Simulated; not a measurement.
Cubic perovskite CsCdCl3, treated with BLYP (PAW). The cubic symmetry is held; at ambient conditions the real compound is a hexagonal perovskite.

Settings: plane-wave cutoff 520 eV, 8×8×8 k mesh, Fermi–Dirac smearing 0.01 eV, scalar-relativistic PAW data made under PBE.

Cell (relaxed at this level):

```
CELL_PARAMETERS angstrom
      5.43166     0.00000     0.00000
      0.00000     5.43166     0.00000
      0.00000     0.00000     5.43166
ATOMIC_POSITIONS crystal
  Cs 0.00000 0.00000 0.00000
  Cd 0.50000 0.50000 0.50000
  Cl 0.50000 0.00000 0.50000
  Cl 0.00000 0.50000 0.50000
  Cl 0.50000 0.50000 0.00000
```

Question: Predict the bulk modulus, band gap, smallest direct gap on the k points sampled and pressure derivative B′ of the bulk modulus.

Answer: 
- bulk modulus = 25.7 GPa
- band gap = 1.52 eV
- smallest direct gap on the k points sampled = 1.81 eV
- pressure derivative B′ of the bulk modulus = 5.0

Note: the cell's volume is over a tenth larger than that of the published cubic one: the level's own overestimate first of all, though another phase or state, or a fault of the published cell, is possible.

Spin–orbit coupling is not included.

Computed values are for the static lattice.
